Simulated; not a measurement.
The starting structures come from a database of crystals and need not be the phases stable at ambient conditions.

# Evanescent states of AuCl (I4_1/amd, not sure to be the ambient phase, 8 atoms a cell, 24.8 Å³ an atom) along the normal of (110)

The numbers are results of r2SCAN (plane waves, PAW), not measurements.

The gap is the functional's own, uncorrected, and κ follows it; spin-orbit coupling is left out.

Energies count from the valence-band top; κ is the least over a 6×6 mesh across the current.

```
E (eV)  κ (1/Å)  where
------  -------  -----
0.05      0.146      Γ
0.15      0.169      Γ
0.25      0.173      Γ
0.35      0.176      Γ
0.45        ___      Γ
0.55        ___      Γ
0.65        ___      Γ
0.75        ___      Γ
0.85        ___      Γ
0.95        ___      Γ
1.05        ___      Γ
1.15        ___      Γ
1.25        ___      Γ
1.35        ___      Γ
1.45        ___      Γ
1.55      0.129      Γ
1.65      0.113      Γ
1.75      0.092      Γ
1.85      0.061      Γ
```

Q: Complete the blanks.

A: 
- 0.45, κ (1/Å): 0.179
- 0.55, κ (1/Å): 0.180
- 0.65, κ (1/Å): 0.180
- 0.75, κ (1/Å): 0.179
- 0.85, κ (1/Å): 0.177
- 0.95, κ (1/Å): 0.175
- 1.05, κ (1/Å): 0.171
- 1.15, κ (1/Å): 0.166
- 1.25, κ (1/Å): 0.159
- 1.35, κ (1/Å): 0.151
- 1.45, κ (1/Å): 0.141
